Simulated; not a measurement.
Base system: C in the diamond structure (space group Fd-3m, No. 227; a = 3.5538 Å).

Now apply this change: a hydrostatic pressure of 3 GPa.

Levels (PAW): PBEsol (420 eV, no SOC); r2SCAN (500 eV, no spin-orbit coupling); HSE06 (420 eV, spin-orbit coupling left out).

One geometry, relaxed with PBEsol, under each level:

Notes on the quantities. hole mass: degenerate bands, along [100].

```tsv
level	band gap	lowest conduction level above the VBM at special points	electron mass	hole mass	pressure
PBEsol	4.05 eV	X 4.64 eV; K 5.58 eV; U 5.58 eV; Γ 5.59 eV	0.29 mₑ across k (off the special points)	0.29, 0.29, 0.53 mₑ (at Γ)	3.00 GPa
r2SCAN	4.39 eV	X 5.06 eV; K 6.04 eV; U 6.04 eV; Γ 5.93 eV	1.6 mₑ along k, 0.27 mₑ across (off the special points)	0.27, 0.27, 0.48 mₑ (at Γ)	5.55 GPa
HSE06	___	___	–	–	–
```

Problem. Give the withheld HSE06 results.

Solution. 
- HSE06, band gap: 5.33 eV
- HSE06, lowest conduction level above the VBM at special points: X 5.96 eV; K 6.95 eV; U 6.95 eV; Γ 7.03 eV

Single points use the geometry relaxed with PBEsol. Their cutoffs differ, which shifts pressures a little. HSE06 was sampled on its mesh, a few special points and the semilocal edge points, so its gap is an upper bound. Load acts through the strain it causes; cell and atoms are relaxed under it. Masses are band curvatures over ±0.01 Å⁻¹ around the edge. Along k means along the line from Γ to the band edge. No phonon test of stability was made.
